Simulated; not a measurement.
All values below come from PBE (plane waves to 420 eV, PAW).

Plane-averaged electrostatic potential energy along the normal, in eV from the Fermi level, for NH2 on the 1x1 (100) surface of fcc Cu, one in a 2x2 cell, started at the site 'bridge Cu-Cu (span 2.6 Å)':

(z (Å), V (eV)): (5.17, 4.51); (5.44, 4.51); (5.72, 4.50); (5.99, 4.50); (6.26, 4.50); (6.53, 4.49); (6.81, 4.48); (7.08, 4.45); (7.35, 4.38); (7.62, 4.26); (7.89, 4.02); (8.17, 3.53); (8.44, 2.56); (8.71, 0.34); (8.98, -5.23); (9.26, -11.43); (9.53, -14.17); (9.80, -12.92); (10.07, -8.07); (10.34, -2.92); (10.62, -3.69); (10.89, -9.38); (11.16, -13.71); (11.43, -14.25); (11.71, -10.87); (11.98, -4.89); (12.25, -1.60); (12.52, -4.84); (12.79, -10.80); (13.07, -14.19); (13.34, -13.67); (13.61, -9.34); (13.88, -3.63); (14.16, -2.70); (14.43, -7.22); (14.70, -12.21); (14.97, -13.99); (15.24, -11.77); (15.52, -6.23); (15.79, -0.84); (16.06, 0.96); (16.33, 0.65); (16.61, 0.51); (16.88, 0.69); (17.15, 1.09); (17.42, 2.35); (17.69, 3.12); (17.97, 3.36); (18.24, 3.46); (18.51, 3.50); (18.78, 3.52); (19.06, 3.52); (19.33, 3.53); (19.60, 3.53); (19.87, 3.53); (20.14, 3.53); (20.42, 3.53); (20.69, 3.53); (20.96, 3.53); (21.23, 3.53); (21.51, 3.53)

Set-up: 19 atoms, 5.3 Å thick at the start under the adsorbate (thin: gaps and levels are the slab's own); mesh 6x6x1; 0.1 eV smearing; dipole correction on; 8 atoms held, the rest relaxed; symmetry of the start imposed; spin-polarised, no spin-orbit, no U, no dispersion correction. The starting moment vanished. At the end it is bonded to 2 Cu. In PBE it is, or lies within 0.03 eV of, the lowest of the starts that converged.

Q: The surface cell has an area of 26.35 Å². What dipole along the normal does the step between the two vacuum levels imply?

A: the top vacuum level lies 0.97 eV below the bottom one; p = −ε₀ A ΔV (ε₀ = 0.005526 e/(V·Å)) gives 0.14 e·Å a cell.
